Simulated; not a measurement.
Start from W in the bcc (W type) structure (space group Im-3m, No. 229; a = 3.184 Å; relaxed with 0.1 eV smearing). Axes: x, y, z lie along the cube axes.

The values are results of PBE/PAW, no spin-orbit coupling, not measurements.

Before the change:

- Pressure: 0.0 GPa

It is then changed as follows: strain tensor (xx, yy, zz, yz, xz, xy) = (+1.04, −0.25, −1.16, −0.41, +0.95, −0.52) %, atoms relaxed at fixed cell.

### Question
How does this affect the energy relative to the base and pressure?

### Answer
The energy rises by 7.8 meV/atom; the pressure (mean of the normal stresses, compression positive) goes from zero to 1.4 GPa.

No phonon test of stability was made. The final runs are not spin-polarised.
